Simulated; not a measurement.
A periodic model of molten Si32N40H12: The frame is taken from the liquid, at a set temperature of 3300 K (mean kinetic temperature of the stretch 3587 K), run with the CHGNet potential and a short-range wall. N atoms were pushed apart under 1.9 Å during the dynamics, to hinder bonds among them. The volume is set by the preparation, not predicted. It is a model cell: composition and starting density were chosen by hand, and all elements were melted together. Formal charges leave 20 electrons over. Levels lie close to the Fermi energy in this frame, and no moments were tried. The stretch lasted under a few ps.

```
CELL_PARAMETERS angstrom
      9.59660     0.00000     0.00000
      0.00000     9.59660     0.00000
      0.00000     0.00000     9.59660
ATOMIC_POSITIONS crystal
  Si 0.54332 0.83894 0.91140
  Si 0.99639 0.12787 0.68554
  Si 0.78442 0.97604 0.74141
  Si 0.91800 0.53687 0.15463
  Si 0.59613 0.31514 0.22960
  Si 0.51444 0.19048 0.74247
  Si 0.20969 0.71609 0.22759
  Si 0.02445 0.66951 0.95611
  Si 0.21738 0.33519 0.66550
  Si 0.85961 0.43689 0.41567
  Si 0.22801 0.99939 0.60204
  Si 0.67514 0.50101 0.66735
  Si 0.07848 0.93583 0.38307
  Si 0.41977 0.51559 0.25725
  Si 0.36762 0.59232 0.79707
  Si 0.60059 0.82550 0.22080
  Si 0.30147 0.10999 0.90908
  Si 0.79983 0.00341 0.48251
  Si 0.02800 0.92141 0.91674
  Si 0.82649 0.70322 0.80446
  Si 0.56347 0.83771 0.51065
  Si 0.63943 0.26636 0.96496
  Si 0.05170 0.69738 0.60232
  Si 0.23851 0.13801 0.13832
  Si 0.98756 0.29943 0.93115
  Si 0.38181 0.14011 0.35355
  Si 0.06090 0.21653 0.44191
  Si 0.39444 0.39602 0.51241
  Si 0.61013 0.17898 0.47457
  Si 0.21159 0.41916 0.89618
  Si 0.24285 0.61541 0.50138
  Si 0.57181 0.05270 0.06229
  N  0.41759 0.15866 0.18467
  N  0.01852 0.30214 0.73517
  N  0.84174 0.90680 0.61571
  N  0.58241 0.39047 0.04862
  N  0.68960 0.83875 0.81764
  N  0.21817 0.27502 0.01084
  N  0.30951 0.47644 0.39225
  N  0.39942 0.90013 0.82661
  N  0.18265 0.59094 0.88631
  N  0.95369 0.47331 0.00073
  N  0.62613 0.72349 0.38634
  N  0.66295 0.29536 0.77080
  N  0.14191 0.82960 0.55045
  N  0.99578 0.33886 0.32390
  N  0.42053 0.96327 0.41866
  N  0.20498 0.89019 0.24108
  N  0.06760 0.06983 0.49270
  N  0.88227 0.89085 0.36612
  N  0.72547 0.56893 0.83191
  N  0.02152 0.76333 0.78768
  N  0.58615 0.48585 0.31001
  N  0.36878 0.64723 0.14126
  N  0.19220 0.00812 0.01459
  N  0.60331 0.07705 0.63757
  N  0.66584 0.93155 0.09930
  N  0.73035 0.27675 0.40529
  N  0.83367 0.50371 0.60454
  N  0.09487 0.50888 0.57949
  N  0.18972 0.20775 0.30782
  N  0.95144 0.01741 0.79049
  N  0.80369 0.54160 0.27115
  N  0.50246 0.13866 0.91642
  N  0.08889 0.62243 0.13082
  N  0.37034 0.41400 0.74844
  N  0.24793 0.15106 0.70720
  N  0.85075 0.20683 0.02440
  N  0.88519 0.79087 0.00637
  N  0.50325 0.67262 0.93247
  N  0.41169 0.21694 0.51800
  N  0.36497 0.70625 0.61899
  H  0.94830 0.49648 0.64114
  H  0.29504 0.87991 0.80618
  H  0.40856 0.80617 0.57876
  H  0.62756 0.61131 0.27838
  H  0.88220 0.33257 0.73535
  H  0.86421 0.96486 0.28221
  H  0.71891 0.67510 0.40648
  H  0.16909 0.59707 0.06186
  H  0.31541 0.85977 0.41257
  H  0.74051 0.45569 0.86726
  H  0.58341 0.59983 0.88089
  H  0.80103 0.28764 0.09618
```

Calculation: PBE, scalar-relativistic without spin-orbit coupling (plane waves to 420 eV, PAW). Sampling: the zone centre alone; Fermi-Dirac width 0.1 eV; no spin polarisation. One k-point is coarse where levels lie close to the Fermi energy, as here: forces can move by some tenths of an eV/Å on a denser mesh.

Question: What static pressure (without the ions' kinetic part) does the frame have on this sampling and cutoff?

Answer: 79.8 kbar

Question: Which atoms bear the largest forces, and how large is the r.m.s. force component?

Answer: Si27 (14.93 eV/Å along [0.08, 0.89, -0.44]), N49 (10.48 eV/Å along [0.19, -0.79, 0.58]), Si3 (10.14 eV/Å along [-0.75, 0.27, 0.60]), N35 (9.60 eV/Å along [0.28, -0.55, -0.79]), Si32 (9.28 eV/Å along [-0.49, 0.87, 0.11]), Si2 (8.04 eV/Å along [0.25, 0.62, -0.74]), N62 (7.17 eV/Å along [-0.13, -0.15, 0.98]), N57 (6.87 eV/Å along [0.53, -0.83, 0.18]). The r.m.s. component is 2.67 eV/Å.
